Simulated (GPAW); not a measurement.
Input and output of a self-consistent single point for BAs (F-43m, 2 atoms in the cell) (GPAW).

Computed with LDA (Perdew-Wang 92), GPAW PAW datasets LDA (gpaw-data 1.0.1) (plane waves; GPAW 25.7.0).

```xyz
2
Lattice="0.0000 2.4108 2.4108 2.4108 0.0000 2.4108 2.4108 2.4108 0.0000" Properties=species:S:1:pos:R:3 pbc="T T T"
B      1.2054     1.2054     1.2054
As     0.0000     0.0000     0.0000
```

Reference input (self-consistent single point, DFT PBE, plane waves, GPAW PAW datasets PBE (gpaw-data 1.0.1)): mode = pw; ecut = 950 eV; xc = PBE; kpts = 6 6 6; mesh shift (steps) = 0.5 0.5 0.5; occupations.name = fermi-dirac; occupations.width = 0 eV; nbands = -8; convergence.bands = -6; symmetry.symmorphic = false; symmetry.tolerance = 0.0005; maxiter = 100. This run's input differs from it in these lines:

```diff
@@ -13,3 +13,3 @@
 calc = GPAW(mode={'name': 'pw', 'ecut': 950},
-            xc='PBE',
+            xc='LDA',
             kpts=(6, 6, 6),
```

Its files differ too (potentials: GPAW PAW datasets LDA (gpaw-data 1.0.1)).

Output, abridged:

```
     iter     time        total  log10-change:
                         energy   eigst   dens
iter:   1 --:--:--   -13.506275   +0.66
iter:   2 --:--:--   -13.390159   -1.31  -0.72
iter:   3 --:--:--   -12.939067   -1.52  -0.76
iter:   4 --:--:--   -12.929542   -3.09  -1.23
iter:   5 --:--:--   -12.909935   -2.56  -1.34
iter:   6 --:--:--   -12.910352   -3.91  -1.98
iter:   7 --:--:--   -12.908361c  -3.89  -1.98
iter:   8 --:--:--   -12.908364c  -5.67  -3.27
iter:   9 --:--:--   -12.908359c  -5.99  -3.38
iter:  10 --:--:--   -12.908359c  -7.85c -3.81
iter:  11 --:--:--   -12.908359c  -9.39c -4.80c
Converged after 11 iterations.

Dipole moment: (-1.466798, -1.466798, -1.466798) |e|*Ang

Energy contributions relative to reference atoms: (reference = -62082.522108)

Kinetic:        +17.471545
Potential:      -15.799947
External:        +0.000000
XC:             -14.584451
Entropy (-ST):   +0.000000
Local:           +0.004494
SIC:             +0.000000
--------------------------
Free energy:    -12.908359
Extrapolated:   -12.908359

Showing only first 2 kpts
 Kpt  Band  Eigenvalues  Occupancy
  0     2      6.22947    2.00000
  0     3      6.55584    2.00000
  0     4     10.23697    0.00000
  0     5     11.52816    0.00000

  1     2      7.12900    2.00000
  1     3      7.12900    2.00000
  1     4     10.66272    0.00000
  1     5     10.85234    0.00000

Fermi level: 7.96469

Gap: 1.671 eV
Transition (v -> c):
   [... lines left out ...]
Direct/indirect transitions are different
Direct gap: 3.534 eV
Transition at: (s=0, k=1, n=3, [0.08, 0.08, 0.08])
Energy (eV): -12.908359

Forces in eV/Ang:
  0 B     0.00000    0.00000   -0.00000
  1 As    0.00000   -0.00000    0.00000

Stress tensor:
     0.043304    -0.000000    -0.000000
    -0.000000     0.043304     0.000000
    -0.000000     0.000000     0.043304
Stress (GPa, Voigt): [ 6.9381  6.9381  6.9381  0.     -0.     -0.    ]
```

The run converged in 11 iterations. GPAW prints stress with tension positive. Against the reference run the gap on the mesh goes from 1.731 to 1.671 eV. The shifted mesh leaves out Γ, where the valence band has its top, so both values lie above the gap that a full band structure would give.

The starting cell comes from a database of computed structures (which also holds hypothetical and non-ambient phases and stackings), without a prior relaxation at this level. Its lattice was rescaled by a random factor within 2.5 % of one.
